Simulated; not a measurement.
Base system: Nb in the bcc (W type) structure (space group Im-3m, No. 229; relaxed with 0.1 eV smearing).

```yaml
crystal:
  lattice:
    - [-1.65223, 1.65223, 1.65223]
    - [1.65223, -1.65223, 1.65223]
    - [1.65223, 1.65223, -1.65223]
  atoms:
    - { symbol: Nb, position: [0.00000, 0.00000, 0.00000] }
```

Cartesian axes are those of the cell as printed.

Computed with Kohn–Sham DFT with the r2SCAN functional, run with PAW and 500 eV plane waves, spin-orbit coupling left out.

Base values:

| Item | Value |
|---|---|
| Volume per atom | 18.04 Å³ |

It is then changed as follows: biaxial strain −2.08 %, plane normal [111], relaxed out of plane (Cartesian); in-plane vectors clamped, the third vector and the atoms free.

Question: Predict the new energy relative to the base.

Answer: The energy increases by 3.9 meV/atom.

Question: What happens to the in-plane stress?

Answer: The mean in-plane stress (compression positive) amounts to +1.7 GPa.

Question: Predict the new volume per atom.

Answer: The volume per atom drops by 0.12 Å³, from 18.04 Å³ to 17.92 Å³.

Whether these cells are dynamically stable was not tested. All final runs are without spin polarisation.
